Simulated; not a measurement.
Worked example: self-consistent single point of SrF2 (I4mm, 3 atoms in the cell) in the unnamed code.

Method: PBE (plane waves, PAW; the unnamed code).

```
CELL_PARAMETERS angstrom
      0.00000     2.88550     2.88550
      2.88550     0.00000     2.88550
      2.88550     2.88550     0.00000
ATOMIC_POSITIONS crystal
  Sr 0.00866 0.00866 0.99134
  F  0.25000 0.25000 0.25000
  F  0.75000 0.75000 0.75000
```

Reference input (self-consistent single point, DFT, PBE, plane waves, default PAW files): basis.ecutwfc = 420 eV; kpoints.mp_grid.grid = 7 7 7; hamiltonian.xc = pbe; hamiltonian.pseudopotentials = {kind: paw} (the program's default PAW files); scf.occupations.method = fermi_dirac; scf.occupations.width = 0.02 eV. This run's input differs from it in these lines:

Unnamed-code input:
```diff
@@ -18,3 +18,3 @@
 scf:
-  occupations: { method: fermi_dirac, width: 0.02 eV }
+  occupations: { method: fermi_dirac, width: 1.0 eV }
 output:
```

Log, with long lists cut:

```
SCF iter   1: F=—  HF=-5167.284307 eV  |F-HF|=—  |Δ(HF+E_count)|=         —  Δρ=3.46e-3  dr2=6.45e-3  ethr=1.77e-3  ⟨swp⟩=8.8  Hψ=5276  notcnv=0
all-band conjugate gradients solve this SCF's bands
preconditioner: auto → none
SCF iter   2: F=—  HF=-5167.284315 eV  |F-HF|=—  |Δ(HF+E_count)|=   8.11e-6  Δρ=3.00e-3  dr2=2.02e-3  ethr=2.69e-5  ⟨swp⟩=2.1  Hψ=1663  notcnv=0
SCF iter   3: F=—  HF=-5167.283950 eV  |F-HF|=—  |Δ(HF+E_count)|=   3.65e-4  Δρ=5.93e-4  dr2=1.51e-4  ethr=8.41e-6  ⟨swp⟩=2.1  Hψ=1186  notcnv=0
SCF iter   4: F=—  HF=-5167.284147 eV  |F-HF|=—  |Δ(HF+E_count)|=   1.97e-4  Δρ=7.63e-5  dr2=2.06e-6  ethr=6.30e-7  ⟨swp⟩=2.0  Hψ=1350  notcnv=0
SCF iter   5: F=—  HF=-5167.284096 eV  |F-HF|=—  |Δ(HF+E_count)|=   5.16e-5  Δρ=1.93e-5  dr2=1.34e-7  ethr=8.57e-9  ⟨swp⟩=2.3  Hψ=1584  notcnv=0
SCF iter   6: F=-5167.284096 eV  HF=-5167.284096 eV  |F-HF|=1.19e-9  |Δ(HF+E_count)|=   4.52e-7  Δρ=2.84e-6  dr2=2.78e-9  ethr=4.17e-10  ⟨swp⟩=8.9  Hψ=4703  notcnv=0
SCF 1 converged in 6 iterations: F = -5167.284096 eV  dr2 = 2.78e-9
Free energy (F): -5167.284096 eV
Internal energy: -5166.656167 eV  (E = F + TS)
E sigma→0 (E₀):  -5166.970132 eV
Entropy (-TS):   -0.627929 eV (-209.310 meV/atom)
Fermi energy:    7.886476 eV
--- Forces (eV/Å), atoms counted from 1 ---
  atom   1  Sr     0.00000000     0.00000000    -0.23664913
  atom   2  F     -0.00000000    -0.00000000     0.11830107
  atom   3  F      0.00000000     0.00000000     0.11830107
--- Stress (GPa, compression-positive) ---
        4.199352       0.000000       0.000000
        0.000000       4.199352      -0.000000
        0.000000      -0.000000       4.140242
  P = ⅓ Tr σ = 4.1796 GPa (41.796 kbar)
  The stress holds the Pulay correction. Without it, at fixed plane waves, as pw.x and ABINIT print it: P = 3.6950 GPa
```

The run converged in 6 iterations. Against the reference run the free energy goes down by 36.1 meV/atom, the pressure goes from 3.27 to 4.18 GPa, the largest force moves little (0.234 to 0.237 eV/Å) and the gap on the mesh goes from 7.048 to 7.070 eV.

The starting cell has typed, rounded lattice constants, without a prior relaxation at this level. Its lattice was rescaled by up to half a per cent. One atom was moved a little off its site on purpose. With a pressure of about 4 GPa the cell is away from its equilibrium volume at this level. The unnamed code's pressure includes its estimate of the finite-basis (Pulay) stress.
